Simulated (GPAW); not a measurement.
Worked example: self-consistent single point of PbTiO3 (P4mm, 5 atoms in the cell) in GPAW

Computed with PBE, GPAW PAW datasets PBE (gpaw-data 1.0.1) (plane waves; GPAW).

The input file:

```python
from ase import Atoms
from ase.units import GPa
from gpaw import GPAW, PW, FermiDirac

atoms = Atoms(['Ti', 'Pb', 'O', 'O', 'O'],
              cell=[[3.828240, 0.000000, 0.000000],
                    [0.000000, 3.828240, 0.000000],
                    [0.000000, 0.000000, 4.073640]],
              positions=[[1.914120, 1.914120, 2.191618],
                         [0.000000, 0.000000, 0.000000],
                         [1.914120, 1.914120, 0.456248],
                         [0.000000, 1.914120, 2.493068],
                         [1.914120, 0.000000, 2.493068]],
              pbc=True)

calc = GPAW(mode=PW(900),
            xc='PBE',
            kpts=(7, 7, 7),
            occupations=FermiDirac(0.05),
            nbands=-8,
            convergence={'density': 1e-05, 'energy': 1e-05, 'bands': -6},
            symmetry={'symmorphic': False, 'tolerance': 0.0005},
            maxiter=120)

atoms.calc = calc

energy = atoms.get_potential_energy()
print('Energy (eV):', round(energy, 6))
forces = atoms.get_forces()
print('Forces (eV/Ang):')
print(forces.round(5))
stress = atoms.get_stress()
print('Stress (GPa, Voigt):', (stress / GPa).round(4))
```

Output, abridged:

```
Input parameters:
  convergence: {bands: -6,
                density: 1e-05,
                energy: 1e-05}
  kpts: [7 7 7]
  maxiter: 120
  mode: {ecut: 900.0000000000001,
         name: pw}
  nbands: -8
  occupations: {fixmagmom: False,
                name: fermi-dirac,
                width: 0.05}
  symmetry: {symmorphic: False,
             tolerance: 0.0005}
  xc: PBE

species:
  Ti:
    name: Titanium
    Z: 22.0
    valence: 12
    core: 10
    charge: 0.0
    file: Ti.PBE.gz

    # Using partial waves for Ti as LCAO basis

  Pb:
    name: Lead
    Z: 82.0
    valence: 14
    core: 68
    charge: 0.0
    file: Pb.PBE.gz

    # Using partial waves for Pb as LCAO basis

  O:
    name: Oxygen
    Z: 8.0
    valence: 6
    core: 2
    charge: 0.0
    file: O.PBE.gz

    # Using partial waves for O as LCAO basis

Reference energy: -596621.034549  # eV

Spin-paired calculation

Convergence criteria:
 Maximum [total energy] change in last 3 cyles: 1e-05 eV / valence electron
 Maximum integral of absolute [dens]ity change: 1e-05 electrons / valence electron
 Maximum integral of absolute [eigenst]ate change: 4e-08 eV^2 / valence electron
 Maximum number of scf [iter]ations: 120

Symmetries present (total): 8
Symmetries with fractional translations: 0
343 k-points: 7 x 7 x 7 Monkhorst-Pack grid
40 k-points in the irreducible part of the Brillouin zone
       k-points in crystal coordinates                weights
   0:     0.00000000    0.00000000    0.00000000          1/343
   1:     0.00000000    0.00000000    0.14285714          2/343
   2:     0.00000000    0.00000000    0.28571429          2/343
   [... 7 lines left out ...]
          ...
  39:     0.42857143    0.42857143    0.42857143          8/343

Wave functions: Plane wave expansion
  Cutoff energy: 900.000 eV
  Number of coefficients (min, max): 3646, 3684
  Pulay-stress correction: 0.000000 eV/Ang^3 (de/decut=0.000000)

Occupation numbers: Fermi-Dirac:
  width: 0.0500  # eV

Eigensolver

Densities:
  Coarse grid: 27*27*30 grid
  Fine grid: 54*54*60 grid
  Total Charge: 0.000000

Density mixing:
  Method: separate
  Backend: pulay
  Linear mixing parameter: 0.05
  old densities: 5
  Damping of long wavelength oscillations: 50

Hamiltonian:
  XC and Coulomb potentials evaluated on a 54*54*60 grid
  External potential:
    NoExternalPotential

XC parameters: PBE with 2 nearest neighbor stencil

Number of atoms: 5
Number of atomic orbitals: 34
Number of bands in calculation: 30
Number of valence electrons: 44
Bands to converge: 24

Density initialized from atomic densities
  30 bands from LCAO basis set

Atomic positions and initial magnetic moments

Positions:
   0 Ti     1.914120    1.914120    2.191618    ( 0.0000,  0.0000,  0.0000)
   1 Pb     0.000000    0.000000    0.000000    ( 0.0000,  0.0000,  0.0000)
   2 O      1.914120    1.914120    0.456248    ( 0.0000,  0.0000,  0.0000)
   3 O      0.000000    1.914120    2.493068    ( 0.0000,  0.0000,  0.0000)
   4 O      1.914120    0.000000    2.493068    ( 0.0000,  0.0000,  0.0000)

Unit cell:
           periodic     x           y           z      points  spacing
  1. axis:    yes    3.828240    0.000000    0.000000    27     0.1418
  2. axis:    yes    0.000000    3.828240    0.000000    27     0.1418
  3. axis:    yes    0.000000    0.000000    4.073640    30     0.1358

  Lengths:   3.828240   3.828240   4.073640
  Angles:   90.000000  90.000000  90.000000

Effective grid spacing dv^(1/3) = 0.1398

     iter     time        total  log10-change:
                         energy   eigst   dens
iter:   1 --:--:--   -43.502582   +0.37
iter:   2 --:--:--   -41.564251   -0.83  -0.96
iter:   3 --:--:--   -37.575064   -0.21  -1.02
iter:   4 --:--:--   -37.714347   -1.43  -1.41
iter:   5 --:--:--   -37.666522   -1.10  -1.37
iter:   6 --:--:--   -37.449151   -1.11  -1.57
   [... 3 lines left out ...]
iter:  10 --:--:--   -37.320829   -2.94  -2.48
iter:  11 --:--:--   -37.319694   -4.13  -2.84
iter:  12 --:--:--   -37.319950   -4.76  -2.90
iter:  13 --:--:--   -37.319120   -3.27  -2.95
iter:  14 --:--:--   -37.318807   -4.79  -3.04
iter:  15 --:--:--   -37.318971c  -3.98  -3.18
iter:  16 --:--:--   -37.318688c  -4.51  -3.20
iter:  17 --:--:--   -37.318691c  -5.57  -3.51
iter:  18 --:--:--   -37.318686c  -5.70  -3.57
iter:  19 --:--:--   -37.318685c  -5.79  -3.66
iter:  20 --:--:--   -37.318689c  -5.95  -3.69
iter:  21 --:--:--   -37.318688c  -6.77  -3.83
iter:  22 --:--:--   -37.318695c  -5.93  -3.91
iter:  23 --:--:--   -37.318692c  -7.19  -4.19
iter:  24 --:--:--   -37.318689c  -6.41  -4.32
iter:  25 --:--:--   -37.318689c  -7.24  -4.51
iter:  26 --:--:--   -37.318689c  -7.70c -4.59
iter:  27 --:--:--   -37.318689c  -7.93c -4.65
iter:  28 --:--:--   -37.318689c  -8.19c -4.70
iter:  29 --:--:--   -37.318689c  -8.07c -4.71
iter:  30 --:--:--   -37.318689c  -8.11c -4.78
iter:  31 --:--:--   -37.318689c  -8.54c -4.87
iter:  32 --:--:--   -37.318689c  -8.87c -5.02c

Converged after 32 iterations.

Dipole moment: (0.000000, -0.000000, -2.510843) |e|*Ang

Energy contributions relative to reference atoms: (reference = -596621.034549)

Kinetic:        +70.017609
Potential:      -70.952459
External:        +0.000000
XC:             -37.078177
Entropy (-ST):   -0.000000
Local:           +0.694339
SIC:             +0.000000
--------------------------
Free energy:    -37.318689
Extrapolated:   -37.318689

Showing only first 2 kpts
 Kpt  Band  Eigenvalues  Occupancy
  0    20      6.09695    2.00000
  0    21      6.09695    2.00000
  0    22      9.42723    0.00000
  0    23     10.52061    0.00000

  1    20      6.13981    2.00000
  1    21      6.13981    2.00000
  1    22      9.42616    0.00000
  1    23     10.69331    0.00000

Fermi level: 8.46430

Gap: 1.869 eV
Transition (v -> c):
  (s=0, k=24, n=21, [0.43, 0.00, 0.00]) -> (s=0, k=3, n=22, [0.00, 0.00, 0.43])
Direct/indirect transitions are different
Direct gap: 2.281 eV
Transition at: (s=0, k=3, n=21, [0.00, 0.00, 0.43])
Energy (eV): -37.318689

Forces in eV/Ang:
  0 Ti   -0.00000    0.00000    0.70727
  1 Pb    0.00000    0.00000    0.36368
  2 O     0.00000    0.00000   -1.40035
  3 O     0.00000    0.00000    0.16610
  4 O     0.00000    0.00000    0.16610

Stress tensor:
    -0.103334     0.000000    -0.000000
     0.000000    -0.103334     0.000000
    -0.000000     0.000000    -0.112243
Stress (GPa, Voigt): [-16.5559 -16.5559 -17.9834   0.      -0.       0.    ]
```

The run converged in 32 iterations. GPAW prints stress with tension positive.

The negative diagonal stresses therefore mean that the cell is compressed and would expand on relaxation.

The starting cell has typed, rounded lattice constants, without a prior relaxation at this level. Its lattice was rescaled by a random factor within 2.5 % of one. Spin-orbit coupling is off. Forces in this geometry exceed 1 eV/Å.

Cost on one core of a shared machine: roughly 4 min.
